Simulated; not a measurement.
Given:

End structure of the (112) surface of germanium, 1 pair of surface atoms bonded, H on every dangling bond (bottom of the slab: built like the top, H on every dangling bond, free):

```
CELL_PARAMETERS angstrom
      8.14587     0.00000     0.00000
      0.00000     9.97661     0.00000
      0.00000     0.00000    30.00000
ATOMIC_POSITIONS crystal
  Ge 0.09425 0.00853 0.32862
  Ge 0.40615 0.00859 0.32886
  Ge 0.00961 0.24701 0.32557
  Ge 0.49050 0.24713 0.32603
  Ge 0.24933 0.34295 0.36441
  Ge 0.75067 0.32420 0.36215
  Ge 0.24989 0.58808 0.36531
  Ge 0.75010 0.57596 0.36393
  Ge 0.50223 0.66693 0.40237
  Ge 0.99773 0.66710 0.40236
  Ge 0.49517 0.91661 0.40208
  Ge 0.00447 0.91671 0.40177
  Ge 0.75028 0.00112 0.43983
  Ge 0.24933 0.99899 0.44300
  Ge 0.74958 0.25014 0.44109
  Ge 0.25037 0.25033 0.44136
  Ge 0.00000 0.33333 0.48040
  Ge 0.50000 0.33333 0.48040
  Ge 0.00000 0.58333 0.48040
  Ge 0.50000 0.58333 0.48040
  Ge 0.25000 0.66667 0.51960
  Ge 0.75000 0.66667 0.51960
  Ge 0.25000 0.91667 0.51960
  Ge 0.75000 0.91667 0.51960
  Ge 0.49963 0.99967 0.55864
  Ge 0.00042 0.99986 0.55891
  Ge 0.50067 0.25101 0.55700
  Ge 0.99972 0.24888 0.56017
  Ge 0.74553 0.33329 0.59823
  Ge 0.25483 0.33339 0.59792
  Ge 0.75227 0.58290 0.59764
  Ge 0.24777 0.58307 0.59763
  Ge 0.99990 0.67404 0.63607
  Ge 0.50011 0.66193 0.63469
  Ge 0.99933 0.92580 0.63785
  Ge 0.50067 0.90705 0.63559
  Ge 0.25950 0.00287 0.67398
  Ge 0.74039 0.00299 0.67443
  Ge 0.34385 0.24141 0.67114
  Ge 0.65575 0.24147 0.67138
  H  0.03177 0.92596 0.28804
  H  0.46946 0.92622 0.28833
  H  0.00905 0.29678 0.27632
  H  0.49103 0.29692 0.27677
  H  0.25008 0.63741 0.31602
  H  0.74989 0.63049 0.31518
  H  0.00011 0.61951 0.68482
  H  0.49992 0.61259 0.68398
  H  0.25897 0.95308 0.72323
  H  0.74095 0.95322 0.72368
  H  0.28054 0.32378 0.71167
  H  0.71823 0.32403 0.71196
```

Model: 52-atom slab, 13.5 Å thick at the start with caps and adatoms (thin: gaps and levels are the slab's own), 4x3x1 mesh, Fermi-Dirac 0.025 eV, dipole correction, 8 atoms held, the rest relaxed; symmetry of the start imposed; no spin, no spin-orbit, no U.

Question: Estimate the gap of the slab on its k-mesh that PBE returns for this input.

Answer: 0.77 eV

Question: What is the computed highest filled level below the top vacuum level (PBE)?

Answer: 4.64 eV
